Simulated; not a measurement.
Input and output of a self-consistent single point for SrAg5 (P6mm, 6 atoms in the cell) (unnamed code).

Computed with PBEsol, default PAW files made with PBE (plane waves; the unnamed code).

```
CELL_PARAMETERS angstrom
      5.72758     0.00000     0.00000
     -2.86379     4.96023     0.00000
      0.00000     0.00000     4.61871
ATOMIC_POSITIONS crystal
  Sr 0.00000 0.00000 0.01083
  Ag 0.66667 0.33333 0.00000
  Ag 0.33333 0.66667 0.00000
  Ag 0.50000 0.00000 0.50000
  Ag 0.50000 0.50000 0.50000
  Ag 0.00000 0.50000 0.50000
```

Reference input (self-consistent single point, DFT, PBEsol, plane waves, default PAW files made with PBE): basis.ecutwfc = 420 eV; kpoints.mp_grid.grid = 7 7 7; hamiltonian.xc = pbesol; hamiltonian.pseudopotentials = {kind: paw} (the program's default PAW files); scf.occupations.method = gaussian; scf.occupations.width = 0.1 eV. This run's input differs from it in these lines:

Unnamed-code input:
```diff
@@ -16,3 +16,3 @@
 kpoints:
-  mp_grid: { grid: [7, 7, 7] }
+  mp_grid: { grid: [8, 8, 9] }
 hamiltonian:
@@ -21,3 +21,3 @@
 scf:
-  occupations: { method: gaussian, width: 0.1 }
+  occupations: { method: tetrahedron }
 output:
```

Output, abridged:

```
SCF iter   1: F=—  HF=-41104.476293 eV  |F-HF|=—  |Δ(HF+E_count)|=         —  Δρ=7.98e-3  dr2=8.07e-2  ethr=1.77e-3  ⟨swp⟩=7.7  Hψ=13086  notcnv=0  defer=7
all-band conjugate gradients solve this SCF's bands
preconditioner: auto → Kerker (q_TF=auto, 2.629 Å⁻¹)
SCF iter   2: F=—  HF=-41104.458216 eV  |F-HF|=—  |Δ(HF+E_count)|=   1.81e-2  Δρ=2.28e-3  dr2=7.34e-3  ethr=7.69e-5  ⟨swp⟩=2.1  Hψ=5394  notcnv=0  defer=205
SCF iter   3: F=—  HF=-41104.456410 eV  |F-HF|=—  |Δ(HF+E_count)|=   1.81e-3  Δρ=9.67e-4  dr2=1.47e-3  ethr=6.99e-6  ⟨swp⟩=2.0  Hψ=4686  notcnv=0  defer=205
   [... lines left out ...]
SCF iter   7: F=—  HF=-41104.456160 eV  |F-HF|=—  |Δ(HF+E_count)|=   3.20e-6  Δρ=2.10e-5  dr2=1.25e-6  ethr=8.50e-9  ⟨swp⟩=3.0  Hψ=4974  notcnv=0  defer=205
SCF iter   8: F=-41104.456161 eV  HF=-41104.456161 eV  |F-HF|=5.26e-8  |Δ(HF+E_count)|=   1.07e-6  Δρ=4.84e-6  dr2=7.64e-8  ethr=9.52e-11  ⟨swp⟩=6.8  Hψ=15234  notcnv=0
the band table was not solved further: it holds the bands as the self-consistency loop left them (on a frozen-density pass, as that pass's own solve left …
SCF 1 converged in 8 iterations: F = -41104.456161 eV  dr2 = 7.64e-8
Stability not checked (fill_not_monotonic)
Free energy (F): -41104.456161 eV
Internal energy: -41104.455938 eV  (E = F + TS)
E sigma→0 (E₀):  -41104.456161 eV
Entropy (-TS):   -0.000224 eV (-0.037 meV/atom)
Fermi energy:    13.288702 eV
--- Forces (eV/Å), atoms counted from 1 ---
  atom   1  Sr    -0.00000000    -0.00000000    -0.03102600
  atom   2  Ag     0.00000000     0.00000000    -0.00712035
  atom   3  Ag    -0.00000000    -0.00000000    -0.00712035
  atom   4  Ag     0.00000000     0.00000000     0.01508766
  atom   5  Ag     0.00000000    -0.00000000     0.01508766
  atom   6  Ag     0.00000000    -0.00000000     0.01508766
--- Stress (GPa, compression-positive) ---
       -3.207823       0.000000      -0.000000
        0.000000      -3.207823       0.000000
       -0.000000       0.000000      -3.401647
  P = ⅓ Tr σ = -3.2724 GPa (-32.724 kbar)
  The stress holds the Pulay correction. Without it, at fixed plane waves, as pw.x and ABINIT print it: P = -3.3011 GPa
```

The run converged in 8 iterations. Against the reference run the free energy goes up by 1.3 meV/atom, mostly because the Gaussian smearing's -TS term falls away (the energies extrapolated to zero smearing nearly agree). The pressure moves little (-3.22 to -3.27 GPa) and the largest force hardly changes (0.029 to 0.031 eV/Å). With tetrahedron occupations in a metal, the printed forces and stress need not agree exactly with the energy.

The starting cell comes from a database of computed structures (which also holds hypothetical and non-ambient phases and stackings), without a prior relaxation at this level. Its lattice was rescaled by up to half a per cent. One atom was moved a little off its site on purpose. With a pressure of about -3 GPa the cell is away from its equilibrium volume at this level. The unnamed code's pressure includes its estimate of the finite-basis (Pulay) stress.
